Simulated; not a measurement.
Results of PBEsol+SOC (plane waves, PAW) for BaFI (P4/nmm, No. 129).

Numerical settings: plane-wave cutoff 520 eV, 8×8×4 k mesh (along the axes of the cell as run), Fermi–Dirac smearing 0.01 eV, PAW data made under PBE.

Cell (measured lattice):

```cif
data_Ba2F2I2
_chemical_formula_sum 'Ba2 I2 F2'
_space_group_name_H-M_alt 'P 1'
_space_group_IT_number 1
_cell_length_a 4.65400
_cell_length_b 4.65400
_cell_length_c 7.96200
_cell_angle_alpha 90.000
_cell_angle_beta 90.000
_cell_angle_gamma 90.000
loop_
_space_group_symop_operation_xyz
  'x, y, z'
loop_
_atom_site_label
_atom_site_type_symbol
_atom_site_fract_x
_atom_site_fract_y
_atom_site_fract_z
_atom_site_occupancy
Ba1 Ba 0.50000 0.00000 0.17040 1
Ba2 Ba 0.00000 0.50000 0.82960 1
I1 I 0.50000 0.00000 0.65220 1
I2 I 0.00000 0.50000 0.34780 1
F1 F 0.00000 0.00000 0.00000 1
F2 F 0.50000 0.50000 0.00000 1
```

Give the computed band gap.


- band gap = 3.50 eV (direct)

Note: cell and atoms aren't relaxed at this level (largest force component 0.12 eV/Å, pressure -1.2 GPa).

Computed values are for the static lattice.

Cost on a shared machine: roughly 7 core-minutes.
